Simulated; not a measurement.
# A computed series for GaCuSe2: response to strain

Base system: GaCuSe₂ in the chalcopyrite structure (space group I-42d, No. 122; a = 5.508 Å, c = 10.962 Å). Axes: x, y, z lie along a, b, c of the conventional cell.

Strains are applied to the cell and any free atomic positions relax.

The values are results of LDA, no SOC, not measurements.

Notes on the quantities. energy relative to the base: free energy F; pressure: mean of the normal stresses, compression positive.

```json
[
 {"variant": "base", "electron mass": "–", "energy relative to the base": "0 meV/atom", "pressure": "0.0 kbar", "band gap": "0.17 eV", "volume per atom": "20.79 Å³"},
 {"variant": "uniaxial strain ε_xx = −3.00 %", "electron mass": "0.047 mₑ along y, 0.038 mₑ across (at Γ)", "energy relative to the base": "+6.4 meV/atom", "pressure": "25.3 kbar", "band gap": "0.31 eV", "volume per atom": "20.16 Å³"},
 {"variant": "uniaxial strain ε_xx = −2.25 %", "electron mass": "0.043 mₑ along y, 0.036 mₑ across (at Γ)", "energy relative to the base": "+3.5 meV/atom", "pressure": "18.6 kbar", "band gap": "0.28 eV", "volume per atom": "20.32 Å³"},
 {"variant": "uniaxial strain ε_xx = −1.50 %", "electron mass": "0.035 mₑ along x, 0.040 mₑ along y, 0.032 mₑ along z (at Γ)", "energy relative to the base": "+1.6 meV/atom", "pressure": "12.2 kbar", "band gap": "0.24 eV", "volume per atom": "20.48 Å³"},
 {"variant": "uniaxial strain ε_xx = −0.75 %", "electron mass": "–", "energy relative to the base": "+0.4 meV/atom", "pressure": "6.0 kbar", "band gap": "0.21 eV", "volume per atom": "20.63 Å³"}
]
```

Masses are band curvatures over ±0.01 Å⁻¹ around the edge. Stability against distortions was not tested. All final runs are without spin polarisation. The zero or small gap of GaCuSe2 can change with the level of theory.
